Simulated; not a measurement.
The reference is HfC in the rock salt structure (space group Fm-3m, No. 225; relaxed with 0.1 eV smearing).

```xyz
2
Lattice="0.0000 2.3257 2.3257 2.3257 0.0000 2.3257 2.3257 2.3257 0.0000" Properties=species:S:1:pos:R:3 pbc="T T T"
Hf     0.0000     0.0000     0.0000
C      2.3257     2.3257     2.3257
```

Cartesian axes are those of the cell as printed.

The values are results of PBE (PAW, no spin-orbit coupling), not measurements.

Now apply this change: the cell is compressed by 1.00 % along z with no lateral relaxation; the atoms relax in the strained cell.

Predict the stress tensor and what it implies for the stiffness.

Stress of the strained cell less that of the base (GPa, compression positive):
```
    1.0     0.0     0.0
    0.0     1.0     0.0
    0.0     0.0     5.3
```

Then −Δσ_ii/ε with ε = -0.0100 gives relaxed-ion elastic constants: C33 ≈ 527 GPa, C13 ≈ 104 GPa and C23 ≈ 104 GPa.

Stability against distortions was not tested. The final runs are not spin-polarised.
